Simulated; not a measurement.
Start from HfC in the rock salt structure (space group Fm-3m, No. 225; a = 4.651 Å; relaxed with 0.1 eV smearing). Axes: x, y, z lie along the cube axes.

Calculations: PBE/PAW, without spin-orbit coupling.

A first run, uniaxial strain ε_yy = −1.02 %, gives secant values C11 ≈ 530 GPa and C12 ≈ 100 GPa from its stress. A second run applies uniaxial stress, 2 GPa tension along z.

What does linear elasticity predict for Young's modulus in the second run, and what does the run give?

Linear elasticity: (C11 − C12)(C11 + 2 C12)/(C11 + C12) = 500 GPa. The run gives 450 GPa; any difference comes from nonlinear terms at these strains and numerical noise.

Stability under load was not tested beyond the relaxation. The final runs are not spin-polarised.
